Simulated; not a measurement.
Base system: HgF2 in the CdI2 type structure (space group P-3m1, No. 164; a = 3.6842 Å, c = 4.0571 Å).

Computed with PBE-D3(BJ), scalar-relativistic without spin-orbit coupling.

Each stacking is fully relaxed; shifts [u, v] are in units of the layer's in-plane vectors (at 120° in hexagonal layers), while a₁, a₂ are such vectors taken at 60°.

One change was made to it. Results:

| quantity | base | after |
|---|---|---|
| band gap | 1.04 eV | 0.87 eV |
| energy relative to the base (σ→0) | 0 meV/atom | -31 meV/atom |
| gap character (in this cell's own zone, which can be folded) | – | direct at Γ |
| volume per atom | 15.90 Å³ | 14.97 Å³ |

Problem. Which change produced these results?
(A) one layer a cell, next layer shifted by 2(a₁+a₂)/3, start R-3m
(B) two layers a cell, second turned by 180° and shifted by [0, 0], start P6_3/mmc
(C) one layer a cell, next layer shifted by [0, 0], start P-3m1
(D) two layers a cell, second turned by 180° and shifted by (a₁+a₂)/3, start P6_3mc
(E) two layers a cell, second shifted by (a₁+a₂)/3, start P-3m1

Solution. D, two layers a cell, second turned by 180° and shifted by (a₁+a₂)/3, start P6_3mc. The layers end bonded to each other: each Hg gains a seventh F neighbour, at 2.65 Å in the next layer. For comparison, the band gap in the other runs: two layers a cell, second turned by 180° and shifted by [0, 0], start P6_3/mmc gives 1.48 eV; one layer a cell, next layer shifted by 2(a₁+a₂)/3, start R-3m gives 1.48 eV; one layer a cell, next layer shifted by [0, 0], start P-3m1 gives 1.04 eV; two layers a cell, second shifted by (a₁+a₂)/3, start P-3m1 gives 1.22 eV.

Spin-orbit coupling is missing from the scalar runs, and it is large for Hg. Relaxations keep the symmetry of their start, so a distortion to a lower symmetry or another phase is not found. The base is a generated model structure; HgF2 need not exist in this form. Labels are those of the standard path for the cell's own space group.
